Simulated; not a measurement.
Starting geometry of a relaxation of a model of amorphous Hf₂₇O₅₄, as a machine-learned potential (CHGNet) left it. It is a model cell: composition and starting density were chosen by hand, and all elements were melted together.

```
HfO2
1.0
   10.44316     0.00000     0.00000
    0.00000    10.44316     0.00000
    0.00000     0.00000    10.44316
Hf O
27 54
Direct
  0.87181   0.67286   0.51914
  0.74818   0.37840   0.38330
  0.74502   0.90097   0.03235
  0.49172   0.75369   0.56093
  0.71105   0.24837   0.85210
  0.11684   0.34908   0.32164
  0.06551   0.90755   0.61631
  0.43789   0.46434   0.77816
  0.56564   0.20844   0.57506
  0.87748   0.21975   0.15526
  0.39496   0.44829   0.40653
  0.14372   0.01898   0.14634
  0.41236   0.86463   0.13855
  0.57347   0.46649   0.06606
  0.61522   0.69657   0.28587
  0.32726   0.04539   0.43225
  0.66901   0.07013   0.31800
  0.99059   0.09821   0.88342
  0.19058   0.34505   0.93245
  0.11203   0.76653   0.95479
  0.75617   0.93887   0.72025
  0.29077   0.56188   0.12967
  0.97643   0.42136   0.68538
  0.12832   0.72215   0.33090
  0.89443   0.59395   0.15388
  0.22684   0.25416   0.62326
  0.78673   0.59565   0.86180
  0.38828   0.13979   0.60320
  0.09423   0.47328   0.82657
  0.25044   0.89702   0.03330
  0.46949   0.62586   0.40692
  0.77565   0.49418   0.03274
  0.30248   0.73512   0.23756
  0.32370   0.01955   0.23358
  0.94421   0.02595   0.71571
  0.59886   0.29077   0.99256
  0.14664   0.15929   0.99303
  0.87093   0.85925   0.57925
  0.69300   0.51845   0.25737
  0.78336   0.04752   0.90122
  0.92076   0.39212   0.25328
  0.00212   0.94497   0.01358
  0.04627   0.17376   0.24014
  0.43588   0.63540   0.69070
  0.07839   0.73708   0.52006
  0.74451   0.17893   0.46078
  0.50310   0.66554   0.12440
  0.12233   0.84312   0.78109
  0.77030   0.74830   0.15739
  0.81508   0.39598   0.78532
  0.89041   0.24422   0.97104
  0.43470   0.43782   0.21305
  0.27331   0.26099   0.39397
  0.74895   0.79633   0.85891
  0.57258   0.89028   0.28406
  0.31295   0.29749   0.79675
  0.08752   0.64760   0.15007
  0.07600   0.35256   0.52494
  0.21335   0.52117   0.34479
  0.57039   0.33425   0.72592
  0.08949   0.90138   0.28641
  0.67762   0.12131   0.70483
  0.07029   0.24408   0.75991
  0.16042   0.06253   0.54393
  0.59427   0.88759   0.64299
  0.70245   0.24720   0.23159
  0.80158   0.03390   0.17338
  0.68624   0.70676   0.47240
  0.57092   0.37192   0.45999
  0.25778   0.65271   0.96413
  0.34051   0.41573   0.59148
  0.59379   0.54594   0.88256
  0.90259   0.61149   0.70262
  0.84594   0.46737   0.51747
  0.93763   0.66530   0.96879
  0.35283   0.86961   0.49581
  0.56156   0.92325   0.02946
  0.50663   0.11664   0.39765
  0.37743   0.44696   0.97083
  0.17385   0.39670   0.12738
  0.93556   0.65294   0.33843
```

All values below come from PBE, scalar-relativistic without spin-orbit coupling (plane waves to 420 eV, PAW). Sampling: the zone centre alone; Fermi-Dirac width 0.02 eV; no spin polarisation. The cell may change its volume, not its shape.

Neighbours within Hf-Hf 3.34 Å, Hf-O 2.76 Å, O-O 1.58 Å count as bonded. Two cations that share two anions don't count as bonded, nor two that share one unless they lie closer than Hf-Hf 3.25 Å.

**Question.** What does the relaxation do?

**Answer.** The energy falls by 5 meV/atom in 12 steps, and the largest force component goes from 0.63 to 0.013 eV/Å. The run converged. The volume changes by -0.2 %, to 1136.3 Å³ (the energy change holds a step of up to some meV/atom where a fresh plane-wave basis is taken at the new cell). Stress components of up to 2.1 GPa stay. Mean coordination at one set of cut-offs (metal atoms count anions alone where O, N, F or Cl are present): Hf 6.04 to 6.11, O 3.02 to 3.06.

**Question.** Which 12 atoms move most, and how (Å, apart from the cell's own change and a common shift)?

**Answer.** 
```json
[
 {"atom": "O48", "dx": "-0.28", "dy": "0.55", "dz": "0.15"},
 {"atom": "O61", "dx": "0.29", "dy": "0.19", "dz": "0.27"},
 {"atom": "O35", "dx": "-0.22", "dy": "0.25", "dz": "-0.21"},
 {"atom": "O65", "dx": "0.01", "dy": "0.14", "dz": "-0.31"},
 {"atom": "O62", "dx": "-0.22", "dy": "-0.08", "dz": "0.20"},
 {"atom": "O57", "dx": "0.04", "dy": "0.28", "dz": "-0.02"},
 {"atom": "Hf18", "dx": "0.09", "dy": "-0.20", "dz": "-0.10"},
 {"atom": "Hf7", "dx": "-0.16", "dy": "0.16", "dz": "-0.07"},
 {"atom": "O80", "dx": "-0.16", "dy": "0.13", "dz": "-0.09"},
 {"atom": "O46", "dx": "-0.09", "dy": "-0.12", "dz": "0.15"},
 {"atom": "O42", "dx": "0.01", "dy": "-0.02", "dz": "0.20"},
 {"atom": "O76", "dx": "-0.16", "dy": "-0.09", "dz": "-0.05"}
]
```
